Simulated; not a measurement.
A periodic model of amorphous alumina (Al28O42):

```xyz
70
Lattice="9.2407 -0.2130 0.0713 -0.2130 8.9104 -0.1200 0.0713 -0.1200 9.1258" Properties=species:S:1:pos:R:3 pbc="T T T"
Al     3.7337     6.7334     6.1378
Al     0.5033     5.0534     2.0773
Al     0.3320     7.5618     0.7125
Al     6.6064     8.2644     1.2341
Al     5.5424     4.4786     4.7657
Al     8.2756     5.5312     4.7572
Al     8.9348     0.6768     3.4343
Al     3.5640     4.1506     2.2903
Al     3.5173     3.5042     6.9348
Al     2.1190     0.3434     7.8378
Al     6.1380     3.0338     7.5919
Al     2.1344     2.0615     4.2956
Al     5.2412     5.4351     8.8528
Al     8.3170     1.0609     8.2107
Al     8.4991     2.9486     5.6575
Al     5.3688     8.5254     7.7375
Al     6.6535     5.4439     2.2908
Al     1.8173     4.9649     5.0805
Al     1.9085     7.5552     3.4145
Al     7.6520     2.6791     1.4193
Al     1.4646     2.3078     1.0900
Al     6.1861     7.7730     4.4436
Al     4.4567     1.9912     0.1930
Al     8.4374     5.3706     7.5366
Al     4.1335     0.8875     5.9667
Al     3.3536     7.4688     0.7096
Al     4.4201     0.6511     2.6777
Al     8.9460     8.2787     5.7140
O      2.8750     5.0835     6.5733
O      6.7453     4.7648     7.8464
O      6.2709     6.4813     0.9275
O      2.7849     3.7889     4.0211
O      7.8399    -0.0766     4.8371
O      2.6471     1.6677     8.9313
O      0.3740     2.1438     4.7724
O      5.0678     3.3148     6.0078
O      8.3826     8.3684     1.6414
O      2.5779     6.5500     4.6661
O      0.7888     8.5714     4.2587
O      6.3433     2.5030     0.2547
O      3.0890     8.2029     2.3214
O      3.7374     1.1139     4.2558
O      8.0259     4.3744     1.8491
O      3.8009     5.7187     1.0503
O      1.9057     7.9838     9.0233
O      4.9855     1.3508     7.5989
O      7.2879     4.0680     4.9263
O      7.2030    -0.2711     8.6362
O      2.9227     8.4058     6.5636
O      5.2870     8.5441     5.8509
O      8.4133     6.6247     6.1775
O      5.2843     4.4976     2.9688
O      7.6336     2.1681     6.9937
O      1.0764     6.7070     2.0727
O      9.0610     2.1089     0.3726
O      5.2191     6.1796     5.1857
O      2.6701     2.0744     6.2873
O      7.2643     6.4300     3.6145
O      1.3632     1.4957     2.6304
O      5.6813     8.5276     2.8348
O      1.8035     3.9963     1.5222
O      4.8250     0.0363     0.6052
O      0.4001     0.3797     7.2992
O      0.2027     4.5162     6.3364
O      4.5782     6.8515     7.9059
O      4.0777     2.3411     1.9059
O      9.1469     5.8666     8.9936
O      0.4534     5.0990     3.8834
O      4.4798     3.6977     8.4673
O      7.6489     1.7276     2.8087
```

Level of theory: PBE, scalar-relativistic without spin-orbit coupling (plane waves to 420 eV, PAW).

The cell was made by melting and quenching with the CHGNet potential and then relaxed with DFT. O atoms were pushed apart under 1.9 Å during the dynamics, to hinder bonds among them. The hot cell started wider than the set density and was brought back towards it in steps. It is the lowest in DFT energy of 8 quenches. It is a model cell: composition and starting density were chosen by hand, and all elements were melted together. No dispersion term was used. Its density started from a set value of 3.16 and ended at 3.16 g/cm³. The simulated quench (nominally 140 K/ps over its main leg) is rapid and tends to freeze in more defects than a deposited or slowly cooled glass has. A cell of this size samples the disorder only roughly. The volume was held where the preparation left it and the shape relaxed, at a PBE pressure of 1.3 GPa. Stress components on the final sampling reach 1.3 GPa.

Bonds are counted up to Al-Al 2.66 Å, Al-O 2.46 Å, O-O 1.58 Å. Two cations that share two anions don't count as bonded, nor two that share one unless they lie closer than Al-Al 2.59 Å.

**Question.** Give the coordination numbers, mean bond lengths and angles.

**Answer.** 
```yaml
Mean coordination of Al by anions: 4.71 (12 with 4, 12 with 5, 4 with 6)
Mean coordination of O: 3.14 (2 with 2, 33 with 3, 6 with 4, 1 with 5)
Mean Al-O bond: 1.867 Å (spread 0.131 Å, 132 counted)
Bond angle at Al: mean 106.6°, spread 24.1°
Bond angle at O: mean 114.6°, spread 16.8°
```

**Question.** List the pairs of like atoms that count as bonded by the rules above.

**Answer.** There are none by these rules.
